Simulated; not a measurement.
InAs, element substitutions

The reference is InAs in the zinc blende structure (space group F-43m, No. 216; a = 6.087 Å).

Each row replaces one element on all its sites; cell and atoms are relaxed.

Levels (PAW): PBEsol (420 eV, spin-orbit coupling left out); r2SCAN (500 eV, no spin-orbit coupling).

Band gaps by level, all at the geometries relaxed with PBEsol:

| case | PBEsol | r2SCAN |
|---|---|---|
| base | zero | 0.14 eV |
| In → Cd | zero | zero |
| As → Ru | zero | zero |
| In → Ga | 0.42 eV | 0.99 eV |

Single points use the geometry relaxed with PBEsol. No phonon test of stability was made. As relaxed here, CdAs and InRu are hypothetical phases, not in the database extracts checked. The final runs are not spin-polarised. An odd electron count without spin: CdAs and InRu. InRu has a high density of states at the Fermi level and may be magnetic at this level. A zero or small gap of InAs can be the functional's error rather than a property of the material.
